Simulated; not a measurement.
## PbTiO₃ in the cubic perovskite structure (space group Pm-3m, No. 221)

```
PbTiO3
1.0
    3.93504     0.00000     0.00000
    0.00000     3.93504     0.00000
    0.00000     0.00000     3.93504
Pb Ti O
1 1 3
Cartesian
  0.00000   0.00000   0.00000
  1.96752   1.96752   1.96752
  0.00000   1.96752   1.96752
  1.96752   1.96752   0.00000
  1.96752   0.00000   1.96752
```

Level of theory: DFT with r2SCAN, PAW potentials and a 500 eV plane-wave cutoff, no SOC. Settings: 8×8×8 k-points, 0.05 eV Fermi–Dirac smearing.

The volume per atom is 12.19 Å³ and the density is 8.26 g/cm³. The band gap is 1.92 eV, indirect, X → Γ, the hole mass comes out as 0.24 mₑ along k, 0.76 mₑ across and the lowest conduction-band minima above the VBM comes out as Γ 1.92 eV. The total energy is -3227.153 eV/atom (σ→0; compares only within this code and set-up).

Spin-orbit coupling, missing from the scalar runs, can matter with Pb. Masses are band curvatures over ±0.01 Å⁻¹ around the edge. Along k means along the line from Γ to the band edge. Whether these cells are dynamically stable was not tested. The final runs are not spin-polarised. Many cubic perovskites are stable only at high temperature; tilts and polar distortions were not tested. This is not the structure that PbTiO3 has at room temperature and ambient pressure.
